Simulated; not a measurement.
The reference is Tm in the hcp (Mg type) structure (space group P6_3/mmc, No. 194; a = 3.668 Å, c = 5.969 Å; ferromagnetic). Axes: x lies along a and z along c of the hexagonal cell.

Method: PBE (PAW; 420 eV plane waves; no spin-orbit coupling).

Now apply this change: a free-standing slab of 4 layers (4 atoms, 1 a layer) is cut normal to the z axis, with 15 Å of vacuum and the in-plane cell held at bulk.

Q: Estimate the effect on the change of the spacing d12 from its bulk value of 2.985 Å.

A: The change of the spacing d12 from its bulk value of 2.985 Å comes out as -2.4 %.

Q: How does this affect the excess energy per area of both faces?

A: The excess energy per area of both faces (slab less bulk energy over the cell's area: twice a surface energy) amounts to 1.27 J/m² (uncertain by up to 0.05 J/m²).

Q: Estimate the effect on the change of the spacing d23 from its bulk value of 2.985 Å.

A: The change of the spacing d23 from its bulk value of 2.985 Å amounts to -0.5 %.

Other magnetic orders, which the real material may have, were not ruled out. Open 4f shells without U are poorly described, and the f state was not checked. The excess energy carries the mismatch between the slab's and the bulk's meshes. Whether these cells are dynamically stable was not tested.
